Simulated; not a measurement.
Band offsets of CdSe less CdS at a (001) junction, both in the zinc blende type (CdS and CdSe held in this type, which need not be the stable form) on the lattice of CdSe strained by +2 %, plain interfaces, from a 6/6 superlattice relaxed at PBE. Every level ran on that geometry; hybrids on coarser meshes.

Values marked by level come from PBE (plane waves to 420 eV, PAW); r2SCAN (plane waves to 500 eV, PAW); HSE06 (plane waves to 420 eV, PAW); HSE06 with spin-orbit coupling (plane waves to 420 eV, PAW). Geometries and values that name no level are of the first. Values not marked SOC have no spin–orbit coupling; PBE gaps are too small against experiment. Its k-point mesh 5×5×1, Fermi–Dirac width 0.01 eV. HSE06 ran on meshes of its own (5×5×4, 5×5×3, 4×4×1, 4×4×3); its edges and gaps are taken over the mesh and over extra points off it, mostly where PBE has its edges.

```csv
level,valence offset (eV),conduction offset (eV),alignment
PBE,+0.18,-0.15,type I
r2SCAN,+0.19,-0.12,type I
"HSE06 edges, PBE line-up",?,?,?
HSE06,?,?,–
HSE06+SOC,?,?,?
```

**Question.** What belongs in the gaps?

**Answer.** 
- HSE06 edges, PBE line-up, valence offset (eV): +0.25
- HSE06 edges, PBE line-up, conduction offset (eV): -0.16
- HSE06 edges, PBE line-up, alignment: type I
- HSE06, valence offset (eV): +0.27
- HSE06, conduction offset (eV): -0.14
- HSE06+SOC, valence offset (eV): +0.36
- HSE06+SOC, conduction offset (eV): -0.14
- HSE06+SOC, alignment: type I

Against the last row, PBE's valence offset differs by -0.18 eV and its conduction offset by -0.01 eV (PBE less that row).
